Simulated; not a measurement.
Consider a 32-atom cell of (Si,Sn) started in the diamond structure, site fractions Si 0.625, Sn 0.375, short-range order -0.13 in the first shell of the mixed sites (0 is random, a negative value favours unlike neighbours), space group P1 at the end. Its start:

```yaml
crystal:
  lattice:
    - [-5.89477, 5.88864, 5.88798]
    - [5.88648, -5.89747, 5.88852]
    - [5.88524, 5.88794, -5.89681]
  atoms:
    - { symbol: Sn, position: [0.98425, 0.25370, 0.72895] }
    - { symbol: Sn, position: [0.01196, 0.50981, 0.50340] }
    - { symbol: Si, position: [0.00461, 0.73408, 0.22310] }
    - { symbol: Sn, position: [0.26836, 0.99638, 0.75819] }
    - { symbol: Si, position: [0.97284, 0.96896, 0.01374] }
    - { symbol: Si, position: [0.23174, 0.24896, 0.49578] }
    - { symbol: Si, position: [0.25434, 0.52811, 0.27400] }
    - { symbol: Si, position: [0.50198, 0.76328, 0.75742] }
    - { symbol: Si, position: [0.25745, 0.77274, 0.01028] }
    - { symbol: Si, position: [0.51559, 0.99761, 0.49391] }
    - { symbol: Sn, position: [0.50545, 0.24313, 0.25683] }
    - { symbol: Si, position: [0.76406, 0.50256, 0.75742] }
    - { symbol: Si, position: [0.50308, 0.49297, 0.99961] }
    - { symbol: Sn, position: [0.71674, 0.72507, 0.49080] }
    - { symbol: Si, position: [0.74068, 0.00513, 0.23694] }
    - { symbol: Sn, position: [0.76125, 0.24844, 0.99464] }
    - { symbol: Sn, position: [0.26159, 0.52074, 0.01777] }
    - { symbol: Si, position: [0.27095, 0.74772, 0.77490] }
    - { symbol: Sn, position: [0.25493, 0.99732, 0.47716] }
    - { symbol: Si, position: [0.51468, 0.26778, 0.01065] }
    - { symbol: Sn, position: [0.22688, 0.25201, 0.24009] }
    - { symbol: Sn, position: [0.50141, 0.50184, 0.74376] }
    - { symbol: Si, position: [0.48253, 0.76168, 0.51460] }
    - { symbol: Si, position: [0.74104, 0.98546, 0.99669] }
    - { symbol: Si, position: [0.50454, 0.98531, 0.25091] }
    - { symbol: Si, position: [0.72698, 0.24852, 0.72884] }
    - { symbol: Si, position: [0.75751, 0.49544, 0.52106] }
    - { symbol: Si, position: [0.00500, 0.74257, 0.99324] }
    - { symbol: Sn, position: [0.76483, 0.75841, 0.24299] }
    - { symbol: Sn, position: [0.99669, 0.99753, 0.77659] }
    - { symbol: Si, position: [0.98528, 0.23266, 0.46743] }
    - { symbol: Si, position: [0.01081, 0.51408, 0.24831] }
```

The mixing enthalpy is taken against the end members in the diamond type, relaxed in the same cell and mesh.

Method: PBE (plane waves to 420 eV, PAW). No spin–orbit coupling. Its k-point mesh 3×3×3, Fermi–Dirac width 0.01 eV.

```
end member  weight  volume per atom (Å³)  PBE gap (eV)
----------  ------  --------------------  ------------
Si           0.625                 20.46          0.61
Sn           0.375                 36.76          0.00
```

Question: Predict the alloy's volume, bond lengths, mixing enthalpy and gap.

Answer: The volume per atom comes out as 25.67 Å³, the Si–Sn bonds is 2.614 Å on average, from 2.552 to 2.663 (34) and the Si–Si bonds is 2.409 Å on average, from 2.347 to 2.490 (23). The Sn–Sn bonds is 2.804 Å on average, from 2.752 to 2.834 (7) and the mixing enthalpy per site of the mixed sublattice is 127 meV. The departure of the mean lattice parameter from Vegard's line is -0.2 % and the PBE gap over the mesh and listed points off it is 0.19 eV.
